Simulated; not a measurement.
A periodic model of amorphous Si₆₄:

```
Si
1.0
   10.84036     0.00000     0.00000
    0.00000    10.84036     0.00000
    0.00000     0.00000    10.84036
Si
64
Cartesian
  5.93116  10.56126   5.64259
  9.32872   0.64712   3.34045
  6.97865   5.40757   1.96155
  8.33050  10.68751   5.29038
  8.66416   4.34638   8.67063
  0.44885   1.81454   3.93398
  8.86667   0.97604  10.31437
  4.14002   2.60881   1.15172
  6.14741   9.73034   0.12446
  4.09214   1.61416   8.38587
  3.77919   9.65489  10.80346
 10.25175   5.02890   5.23798
  6.05693   1.50381   7.12515
  3.37638   7.00526   2.29204
  7.79204   2.07823   2.35877
  1.23842   9.10342   4.40406
  6.86180   7.13083   3.65010
  2.25931   3.60698   0.33072
  2.15462   0.27969   3.50247
  1.00833   6.67231   9.95156
  2.97837   5.39860   9.84469
  1.69899   4.86090   2.20865
  1.30015   9.17360  10.79685
  9.80138   9.67838  10.74788
  6.77668   1.13462   0.44145
  3.65016  10.13397   8.34677
  3.39993   5.01398   3.79261
  3.76060   7.49597   8.38143
  6.57878   6.47031  10.75217
  7.08569   9.26442   8.75773
 10.53359   7.85426   3.02686
  4.34385   7.24079  10.76889
  9.27488   9.56972   2.12876
  0.92842   1.33146   6.23041
  1.69888   8.72538   8.51951
  5.43090   8.81302   7.16225
  2.91235   4.84420   7.50528
  9.81258   6.40746   8.80669
  5.62876   0.10307   3.36964
  2.63454  10.52921   5.84050
  9.05054   6.94059   4.54610
 10.65978   3.98929   3.20969
  9.72912   3.15325  10.37242
  0.98414   2.08842   9.98571
  5.23558   5.06014   6.94548
  5.17198   4.05328   2.62763
  5.43367   2.63783  10.05517
  1.15943   7.13698   1.40570
  1.40532   6.09968   6.12874
  9.47578   1.25509   6.72965
  8.91319   4.00380   1.64079
  6.95760   9.19751   2.36620
  8.90503   3.53612   6.49674
  8.41878   7.84059   9.95990
  3.00163   7.23974   4.71088
  6.14605   2.42083   3.91120
  2.00802   2.66302   7.89022
  3.80785   0.34433   1.86441
  6.61940   3.41331   5.93612
  5.25643   7.02747   5.57338
  0.06755   7.72619   7.20818
  7.91340   0.56581   8.29185
  9.90127   8.94738   5.51367
  6.34474   4.72228   9.13226
```

These are PBE, scalar-relativistic without spin-orbit coupling (plane waves to 420 eV, PAW) values and carry that method's errors. Neutral PBE cell, which sets geometry, pressure and energy: sampling: a 2×2×2 Γ-centred mesh; Fermi-Dirac width 0.05 eV; no spin polarisation.

It comes from a melt-quench run on a machine-learned potential (CHGNet), relaxed afterwards by DFT. The hot cell started wider than the set density and was brought back towards it in steps. It is the lowest in DFT energy of 2 quenches. It is a model cell: composition and starting density were chosen by hand, and all elements were melted together. No dispersion term was used. A short ab initio anneal came between quench and relaxation. Its density started from a set value of 2.34 and ended at 2.34 g/cm³. The quench (nominally 120 K/ps over its main leg) was far faster than any real one, so the model tends to hold more defects than a real film. One small periodic cell is one sample of the glass; other quenches scatter about these values. The volume was held where the preparation left it.

Task: Give the pressure, the energy against reference phases and the spacing of the highest filled and lowest empty levels.

Result: 
```yaml
Pressure on a 2×2×2 Γ-centred mesh: 1.90 GPa
Largest force and stress component on that mesh (the relaxation ran on one k-point at (1/4, 1/4, 1/4)): 0.20 eV/Å and 3.0 GPa
Energy relative to silicon (lowest mix at this level among the phases computed, not always the ambient ones): 0.293 eV/atom
Gap on a 2×2×2 Γ-centred mesh (PBE): within the smearing (under twice its width)
```

Task: At PBE and the zone centre, how localised are the states just below and above the Fermi level (participation number: the atoms over which a state spreads)?

Result: The highest filled state is spread over 38.6 atoms' worth, largest on Si14, with weights by element (charge in smoothed Voronoi cells) Si 1.00. The lowest empty state is spread over 31.2 atoms' worth, largest on Si28, with weights by element (charge in smoothed Voronoi cells) Si 1.00.

The levels at the Fermi energy are partly filled. A closed spacing in one fast-quenched cell at PBE doesn't show the material to be a metal.

Cut-offs for bonds: Si-Si 2.72 Å.

A PBE run started with 1 μB on atoms that lack a bond or may hold spare charge lost its moments; other starts weren't tried.
